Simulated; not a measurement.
Consider BaHfO$_{3}$ in the cubic perovskite structure (space group Pm-3m, No. 221).

```
BaHfO3
1.0
    4.15753     0.00000     0.00000
    0.00000     4.15753     0.00000
    0.00000     0.00000     4.15753
Ba Hf O
1 1 3
Cartesian
  0.00000   0.00000   0.00000
  2.07877   2.07877   2.07877
  2.07877   0.00000   2.07877
  0.00000   2.07877   2.07877
  2.07877   2.07877   0.00000
```

Cartesian axes are those of the cell as printed.

Calculations: PBEsol/PAW, no spin-orbit coupling.

Strains are applied to the cell and any free atomic positions relax; under biaxial strain the out-of-plane vector relaxes too.

One change was made to it. Results:

The hole mass is 2.3 mₑ out of plane, 1.0 mₑ in plane (at R); the volume per atom rises by 0.184 Å³, from 14.37 Å³ to 14.56 Å³.

Question: Which of these changes matches the shifts?
(A) biaxial strain +1.00 %, plane normal [111], relaxed out of plane
(B) biaxial strain +2.00 %, plane normal [111], relaxed out of plane
(C) biaxial strain +2.50 %, plane normal [111], relaxed out of plane
(D) biaxial strain +0.50 %, plane normal [111], relaxed out of plane

Answer: A, biaxial strain +1.00 %, plane normal [111], relaxed out of plane. For comparison, the volume per atom in the other runs: biaxial strain +2.00 %, plane normal [111], relaxed out of plane gives 14.75 Å³; biaxial strain +0.50 %, plane normal [111], relaxed out of plane gives 14.46 Å³; biaxial strain +2.50 %, plane normal [111], relaxed out of plane gives 14.84 Å³.

Spin-orbit coupling, missing from the scalar runs, can matter with Hf. The levels and masses belong to the bands next to the band gap. Masses are band curvatures over ±0.01 Å⁻¹ around the edge. No phonon test of stability was made.
